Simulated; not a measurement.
Subject: the energy of one form of SiC over another. The value is E(A) − E(B), in meV per atom.

A: SiC (rock salt, Fm-3m), 2 atoms in the cell; this is a structure built by hand that this text hasn't matched to a measured one, k-point mesh 14×14×14 on the run's own vectors.
```yaml
crystal:
  lattice:
    - [0.00000, 2.02753, 2.02753]
    - [2.02753, 0.00000, 2.02753]
    - [2.02753, 2.02753, 0.00000]
  atoms:
    - { symbol: Si, position: [0.00000, 0.00000, 0.00000] }
    - { symbol: C, position: [0.50000, 0.50000, 0.50000] }
```

B: SiC (2H, wurtzite, P6₃mc), 4 atoms in the cell, k-point mesh 12×12×8 on the run's own vectors.
```
CSi
1.0
    3.09194     0.00000     0.00000
   -1.54597     2.67770     0.00000
    0.00000     0.00000     5.07429
Si C
2 2
Cartesian
  0.00000   1.78513   2.53502
  1.54597   0.89257   5.07217
  0.00000   1.78513   4.44212
  1.54597   0.89257   1.90498
```

Computed with an electronic-structure code (plane waves, PAW), the program's default PAW set, cutoff 420 eV. The structures are at rest with PBE. Neutral cells; Fermi-Dirac smearing of at most 0.05 eV in the solids, energies taken to zero width. A dispersion term (D3(BJ), or D4 for r2SCAN) was computed beside these levels and is taken off wherever the name lacks it. No zero-point or thermal terms. No phonons were computed, so the higher form may be unstable once its symmetry is let go.

**Question.** Give the value at the level PBE.

**Answer.** 734 meV/atom for A less B, so SiC (2H, wurtzite, P6₃mc) (B) lies lower.

The program is a code for electronic structure.
